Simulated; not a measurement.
Start of a relaxation of In(P,As,Sb) alloy cell In8As4PSb3 (zinc blende start), prepared with a machine-learned potential:

```
CELL_PARAMETERS angstrom
     -0.00096     6.32137     6.32134
      6.32137    -0.00096     6.32134
      6.32532     6.32532    -0.00491
ATOMIC_POSITIONS crystal
  In 0.98000 0.99872 0.02483
  In 0.98580 0.01661 0.48353
  In 0.99145 0.49145 0.02383
  In 0.00664 0.50664 0.47798
  In 0.50341 0.00341 0.00661
  In 0.51817 0.01817 0.47327
  In 0.49872 0.48000 0.02483
  In 0.51661 0.48580 0.48353
  As 0.13166 0.12295 0.11764
  Sb 0.12764 0.11638 0.63304
  As 0.13060 0.63060 0.11312
  Sb 0.12525 0.62525 0.63135
  P  0.62506 0.12506 0.11996
  As 0.61967 0.11967 0.63580
  As 0.62295 0.63166 0.11764
  Sb 0.61638 0.62764 0.63304
```

The numbers are results of PBE (plane waves to 420 eV, PAW), not measurements. Spin–orbit coupling is left out. Its k-point mesh 4×4×4, Fermi–Dirac width 0.01 eV.

Held fixed: nothing of the cell; free forces relaxed under 0.03 eV/Å.

Task: What does it relax into, and how much energy is released?

Result: The energy falls by 0.258 eV, and the end has space group Cm, which the start had and the run cannot lower.

```
CELL_PARAMETERS angstrom
     -0.00356     6.32540     6.32444
      6.32540    -0.00356     6.32444
      6.33560     6.33560    -0.01376
ATOMIC_POSITIONS crystal
  In 0.98813 0.99967 0.01446
  In 0.99058 0.00956 0.49049
  In 0.99501 0.49501 0.01372
  In 0.00512 0.50512 0.48446
  In 0.50163 0.00163 0.00442
  In 0.51102 0.01102 0.48397
  In 0.49967 0.48813 0.01446
  In 0.50956 0.49058 0.49049
  As 0.12469 0.12497 0.12515
  Sb 0.12529 0.12402 0.62601
  As 0.12627 0.62627 0.12228
  Sb 0.12499 0.62499 0.62636
  P  0.62490 0.12490 0.12598
  As 0.62414 0.12414 0.62658
  As 0.62497 0.62469 0.12515
  Sb 0.62402 0.62529 0.62601
```
